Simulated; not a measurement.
**Effect of tensor shear ε_xy = +1.14 % on SiC**

The parent structure is SiC in the zinc blende structure (space group F-43m, No. 216; a = 4.380 Å). Axes: x, y, z lie along the cube axes.

The change: a pure shear with ε_xy = ε_yx = 0.0114, atoms relaxed at fixed cell.

Computed with PBE (plane waves to 420 eV, PAW, no SOC). k-mesh 13×13×13 (Γ-centred); smearing 0.05 eV (Fermi–Dirac).

* **Volume per atom**: 10.50 Å³ (base 10.50 Å³)
* **Shortest interatomic distance**: 1.888 Å (base 1.896 Å)
* **Energy relative to the base (free energy F)**: +4.1 meV/atom
* **Pressure (mean of the normal stresses, compression positive)**: 0.07 GPa (base 0.00 GPa)
* **Band gap**: 1.24 eV (base 1.37 eV)
* **Gap character**: indirect, Γ → X
* **Valence-band top at Γ (three highest levels, from the VBM)**: 0.00, -0.11, -0.21 eV (base 0.00, 0.00, 0.00 eV)
* **Valley order (the lowest conduction-band minima on the path, energy above the VBM, named in the base's zone)**: X along [001] 1.24 eV; X along [010] 1.26 eV (base X along ⟨100⟩ 1.37 eV)
* **Stress (xx, yy, zz, yz, xz, xy; compression positive)**: (0.11, 0.11, -0.01, 0.00, 0.00, -5.46) GPa

Cost of the whole job for the changed cell (relaxation, final SCF and bands): very roughly 30 core-seconds.

The cells carry an imposed strain or load. Whether these cells are dynamically stable was not tested. k-point labels follow each cell's own Brillouin zone.

The program is an electronic-structure code.
